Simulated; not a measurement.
A computed series for YN: response to strain

Take YN in the rock salt structure (space group Fm-3m, No. 225) as the base.

```
CELL_PARAMETERS angstrom
      0.00000     2.40990     2.40990
      2.40990     0.00000     2.40990
      2.40990     2.40990     0.00000
ATOMIC_POSITIONS crystal
  Y  0.00000 0.00000 0.00000
  N  0.50000 0.50000 0.50000
```

Cartesian axes are those of the cell as printed.

Strains are applied to the cell and any free atomic positions relax; under biaxial strain the out-of-plane vector relaxes too.

All numbers come from LDA/PAW, no spin-orbit coupling.

Notes on the quantities. pressure: mean of the normal stresses, compression positive; energy relative to the base: free energy F.

```json
[
 {"change": "base", "pressure": "0.0 GPa", "energy relative to the base": "0 meV/atom", "shortest interatomic distance": "2.410 Å"},
 {"change": "biaxial strain −3.00 %, plane normal [001], relaxed out of plane", "pressure": "10.2 GPa", "energy relative to the base": "…", "shortest interatomic distance": "2.338 Å"},
 {"change": "biaxial strain −2.50 %, plane normal [001], relaxed out of plane", "pressure": "8.3 GPa", "energy relative to the base": "+25 meV/atom", "shortest interatomic distance": "2.350 Å"},
 {"change": "biaxial strain −2.00 %, plane normal [001], relaxed out of plane", "pressure": "6.4 GPa", "energy relative to the base": "+16 meV/atom", "shortest interatomic distance": "2.362 Å"},
 {"change": "biaxial strain −1.50 %, plane normal [001], relaxed out of plane", "pressure": "4.6 GPa", "energy relative to the base": "+8.8 meV/atom", "shortest interatomic distance": "2.374 Å"},
 {"change": "biaxial strain −1.00 %, plane normal [001], relaxed out of plane", "pressure": "3.0 GPa", "energy relative to the base": "+3.8 meV/atom", "shortest interatomic distance": "2.386 Å"},
 {"change": "biaxial strain +0.50 %, plane normal [001], relaxed out of plane", "pressure": "-1.4 GPa", "energy relative to the base": "+0.9 meV/atom", "shortest interatomic distance": "2.404 Å"},
 {"change": "biaxial strain +1.00 %, plane normal [001], relaxed out of plane", "pressure": "-2.6 GPa", "energy relative to the base": "+3.5 meV/atom", "shortest interatomic distance": "2.399 Å"},
 {"change": "biaxial strain +1.50 %, plane normal [001], relaxed out of plane", "pressure": "-3.8 GPa", "energy relative to the base": "+7.8 meV/atom", "shortest interatomic distance": "2.394 Å"},
 {"change": "biaxial strain +2.50 %, plane normal [001], relaxed out of plane", "pressure": "-6.0 GPa", "energy relative to the base": "+21 meV/atom", "shortest interatomic distance": "2.383 Å"}
]
```

**Question.** Complete the table.

**Answer.** 
- biaxial strain −3.00 %, plane normal [001], relaxed out of plane, energy relative to the base: +37 meV/atom

A case with no gap was solved on a k-mesh chosen for an insulator, which is coarse for it. No phonon test of stability was made. The final runs are not spin-polarised.
